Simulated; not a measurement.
Structure of amorphous B32N32H10 (periodic cell):

```xyz
74
Lattice="8.9178 0.0000 0.0000 0.0000 8.9178 0.0000 0.0000 0.0000 8.9178" Properties=species:S:1:pos:R:3 pbc="T T T"
B      3.6206     8.3067     4.5019
B      5.0708     2.7958     0.0490
B      0.6540     2.1374     6.8854
B      4.3401     2.5197     2.2722
B      5.7836     7.1030     0.0267
B      2.7139     0.5518     5.7990
B      4.0898     7.3454     1.7343
B      8.6706     4.9942     0.9883
B      1.8279     1.9953     2.4589
B      1.7433     4.6188     7.6906
B      4.0631     5.4128     8.5464
B      4.3698     3.7494     6.8999
B      3.6487     0.8271     0.9052
B      0.1638     5.7064     2.6322
B      8.6554     3.4258     8.8100
B      5.9732     0.6416     8.5654
B      6.4744     7.8232     2.4970
B      4.4890     2.1764     4.6990
B      2.0643     5.7834     1.1944
B      4.1822     4.6829     1.8053
B      4.2233     4.8648     4.6318
B      1.1051     1.6963     4.6753
B      2.8258     5.9352     3.4586
B      0.0241     2.3398     1.0080
B      2.2463     6.6083     5.8998
B      0.6887     6.4762     8.0082
B      7.5534     6.9829     4.5347
B      8.6099     0.6318     2.8772
B      6.3420     4.6188     8.3147
B      5.0502     6.4281     4.0866
B      8.2875     0.3503     5.5302
B      7.5612     7.8567     7.1926
N      5.5579     7.4973     1.3924
N      5.4663     5.8254     8.3600
N      3.9016     0.8208     4.9579
N      1.7099     2.5937     3.7588
N      7.7419     7.9366     5.7364
N      8.5124     7.4106     8.1490
N      3.0961     1.8236     1.8390
N      8.3263     1.3706     6.6343
N      3.8350     4.8003     3.1489
N      1.6213     5.9241     2.5249
N      3.3401     4.5101     7.6842
N      1.4091     6.0366     6.8910
N      4.3574     3.4715     5.4479
N      4.7837     1.3024     0.0697
N      3.8331     7.2294     3.3909
N      2.7041     5.5599     4.9463
N      0.0138     0.7871     4.2767
N      7.5548     8.7649     2.2534
N      4.8025     3.4961     1.2693
N      6.2906     7.0882     3.7639
N      8.5967     6.1848     3.9892
N      1.7227     1.5539     6.0359
N      0.5336     1.4427     1.9363
N      6.1561     8.1920     7.8717
N      3.5424     5.8244     0.9746
N      1.0881     5.4998     0.1578
N      2.7456     7.9536     5.6428
N      5.1548     2.3009     3.4079
N      3.2280     8.3816     1.0635
N      5.5919     3.4189     7.7512
N      7.6211     4.5231     0.0168
N      0.7871     3.3715     7.6583
H      7.0203     1.1863     8.7510
H      2.0800     4.7546     5.0456
H      7.4458     1.7929     6.9432
H      2.5484     3.0306     4.1380
H      5.4377     8.0700     7.1411
H      2.2989     8.3822     1.4916
H      5.9062     2.9918     3.4130
H      0.4866     6.2468     4.6127
H      7.4868     0.2044     1.2966
H      8.2312     7.4813     0.2142
```

Level of theory: PBE, scalar-relativistic without spin-orbit coupling (plane waves to 420 eV, PAW). The usual formal charges leave 10 electrons over, so the level spacing at the Fermi energy parts defect or band states and needn't be the band gap.

Preparation: random packing, a CHGNet melt and quench, and a DFT relaxation. N atoms were pushed apart under 1.9 Å during the dynamics, to hinder bonds among them. The hot cell started wider than the set density and was brought back towards it in steps. It is the lowest in DFT energy of 2 quenches. It is a model cell: composition and starting density were chosen by hand, and all elements were melted together. No dispersion term was used. Its density started from a set value of 1.88 and ended at 1.88 g/cm³. The quench (nominally 730 K/ps over its main leg) was far faster than any real one, so the model tends to hold more defects than a real film. One small periodic cell is one sample of the glass; other quenches scatter about these values. The volume was held where the preparation left it, at a PBE pressure of -3.2 GPa (tension). Stress components on the final sampling reach 6.4 GPa. On a 2×2×2 Γ-centred mesh force components of up to 0.14 eV/Å stay, since the relaxation ran on the zone centre alone.

Neighbours within B-B 1.97 Å, B-N 1.92 Å, B-H 1.38 Å, N-N 1.70 Å, N-H 1.26 Å, H-H 0.90 Å count as bonded. Two cations that share two anions don't count as bonded, nor two that share one unless they lie closer than B-B 1.80 Å.

Problem. Give the coordination numbers, mean bond lengths and angles.

Solution. 
| Quantity | Result |
|---|---|
| Mean coordination of B by anions | 2.88 (1 with 1, 5 with 2, 23 with 3, 3 with 4); 6 close contacts or bonds to other B and 1 to H besides |
| Mean coordination of N | 3.16 (27 with 3, 5 with 4) |
| Mean coordination of H | 1.00 (10 with 1) |
| Mean B-N bond | 1.501 Å (spread 0.076 Å, 92 counted) |
| Mean N-H bond | 1.024 Å (spread 0.003 Å, 9 counted) |
| Mean B-B bond | 1.757 Å (spread 0.123 Å, 3 counted) |
| Bond angle at B | mean 117.6°, spread 13.2° |
| Bond angle at N | mean 115.4°, spread 15.4° |

Problem. Counting bonded neighbours of every element, not anions alone, which atoms depart from the most common coordination of their element?

Solution. B7 has 4 (N61 1.51 Å, N33 1.52 Å, N47 1.68 Å, N57 1.79 Å); B10 has 4 (N64 1.57 Å, N43 1.60 Å, N44 1.66 Å, N58 1.77 Å); B21 has 4 (N41 1.53 Å, N45 1.62 Å, N48 1.70 Å, B30 1.85 Å); B23 has 4 (N42 1.52 Å, N48 1.54 Å, N41 1.55 Å, N47 1.64 Å); B24 has 2 (N55 1.39 Å, B15 1.58 Å); N47 has 4 (B1 1.56 Å, B30 1.61 Å, B23 1.64 Å, B7 1.68 Å); N48 has 4 (H66 1.02 Å, B25 1.49 Å, B23 1.54 Å, B21 1.70 Å); N56 has 4 (H69 1.03 Å, B16 1.54 Å, B5 1.57 Å, B32 1.60 Å); N57 has 4 (B19 1.49 Å, B11 1.50 Å, B20 1.55 Å, B7 1.79 Å); N58 has 4 (B19 1.45 Å, B26 1.50 Å, B8 1.65 Å, B10 1.77 Å).
